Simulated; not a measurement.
LaAlO₃ (Pm-3m) under hydrostatic pressure: electron conductivity mass by PBEsol with spin-orbit coupling, rigid bands (plane waves, PAW). The unloaded cell, whose axes the loads refer to:

```xyz
5
Lattice="3.7716 0.0000 0.0000 0.0000 3.7716 0.0000 0.0000 0.0000 3.7716" Properties=species:S:1:pos:R:3 pbc="T T T"
La     1.8858     1.8858     1.8858
Al     0.0000     0.0000     0.0000
O      0.0000     1.8858     0.0000
O      1.8858     0.0000     0.0000
O      0.0000     0.0000     1.8858
```

```json
[
 {"hydrostatic pressure (GPa)": "-2", "volume per atom (Å³)": "10.84", "electron conductivity mass (mₑ)": "0.574"},
 {"hydrostatic pressure (GPa)": "0", "volume per atom (Å³)": "10.73", "electron conductivity mass (mₑ)": "0.567"},
 {"hydrostatic pressure (GPa)": "2", "volume per atom (Å³)": "10.63", "electron conductivity mass (mₑ)": "0.560"},
 {"hydrostatic pressure (GPa)": "5", "volume per atom (Å³)": "10.49", "electron conductivity mass (mₑ)": "0.551"},
 {"hydrostatic pressure (GPa)": "10", "volume per atom (Å³)": "10.27", "electron conductivity mass (mₑ)": "?"}
]
```

Q: Fit a straight line to ln(electron conductivity mass) against the load over the rows given, and predict the row at 10 GPa.

A: The means are x̄ = 1.250 GPa and ȳ = -0.5746; Σ(x − x̄)(y − ȳ) = -0.1565 and Σ(x − x̄)² = 26.75, so the slope is -0.585 % per GPa, and the rows given lie within 0.084 % of the line. At 10 GPa the line gives 0.535 mₑ; the calculation gives 0.538 mₑ, 0.59 % from it.

Masses are for dilute carriers at 300 K, harmonic means over directions unless an axis is named. Stresses and pressures are the targets of the relaxation. The structure type is held at every load. Geometry: cell and atoms relaxed with PBEsol.

LaAlO3 under load (space group Pm-3m): a high-temperature phase held by its symmetry.
